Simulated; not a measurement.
## SnSe2, response to strain

Take SnSe$_{2}$ in the CdI2 type structure (space group P-3m1, No. 164; a = 3.840 Å, c = 6.007 Å; layered, stacked along the Cartesian z axis) as the base. Axes: x lies along a and z along c of the hexagonal cell.

Strains are applied to the cell and any free atomic positions relax.

Level of theory: plane-wave PAW DFT at the PBE-D3(BJ) level (unnamed code 420 eV), scalar-relativistic without spin-orbit coupling.

Notes on the quantities. energy relative to the base: free energy F; pressure: mean of the normal stresses, compression positive.

```tsv
case	band gap	energy relative to the base	pressure	gap character	volume per atom
base	0.36 eV	0 meV/atom	0.0 kbar	–	25.57 Å³
uniaxial strain ε_xx = −3.00 %	0.32 eV	+7.9 meV/atom	16.3 kbar	indirect, Γ–M₂ (29 % along) → k = (0.400, 0, -1/3) in the run's primitive reciprocal basis	24.80 Å³
uniaxial strain ε_xx = −2.50 %	0.34 eV	+5.4 meV/atom	13.3 kbar	indirect, k = (0.100, 0.100, 0) in the run's primitive reciprocal basis → k = (0.400, 0, -1/3) in the run's primitive reciprocal basis	24.93 Å³
uniaxial strain ε_xx = −1.50 %	0.36 eV	+1.9 meV/atom	7.7 kbar	indirect, Γ–C (21 % along) → k = (0.400, 0, -1/3) in the run's primitive reciprocal basis	25.19 Å³
uniaxial strain ε_xx = −1.00 %	0.36 eV	+0.8 meV/atom	5.1 kbar	indirect, Γ–C (21 % along) → k = (0.400, 0, -1/3) in the run's primitive reciprocal basis	25.31 Å³
uniaxial strain ε_xx = −0.50 %	0.36 eV	+0.2 meV/atom	2.5 kbar	indirect, Γ–C (21 % along) → k = (0.400, 0, -1/3) in the run's primitive reciprocal basis	25.44 Å³
uniaxial strain ε_xx = +1.50 %	0.29 eV	+1.8 meV/atom	-7.2 kbar	indirect, Γ–C (21 % along) → k = (0, 0.400, 1/3) in the run's primitive reciprocal basis	25.95 Å³
uniaxial strain ε_xx = +2.00 %	0.26 eV	+3.1 meV/atom	-9.4 kbar	indirect, Γ–C (21 % along) → k = (0, 0.400, 1/3) in the run's primitive reciprocal basis	26.08 Å³
uniaxial strain ε_xx = +2.50 %	0.24 eV	+4.8 meV/atom	-11.6 kbar	indirect, Γ–C (21 % along) → k = (0, 0.400, 1/3) in the run's primitive reciprocal basis	26.21 Å³
uniaxial strain ε_xx = +3.00 %	0.22 eV	+6.8 meV/atom	-13.6 kbar	indirect, Γ–C (21 % along) → k = (0, 0.400, 1/3) in the run's primitive reciprocal basis	26.34 Å³
```

Stability against distortions was not tested. The zero or small gap of SnSe2 under uniaxial strain ε_xx = +1.50 %, SnSe2 under uniaxial strain ε_xx = +2.00 %, SnSe2 under uniaxial strain ε_xx = +2.50 % and SnSe2 under uniaxial strain ε_xx = +3.00 % can change with the level of theory. k-point labels follow each cell's own Brillouin zone.
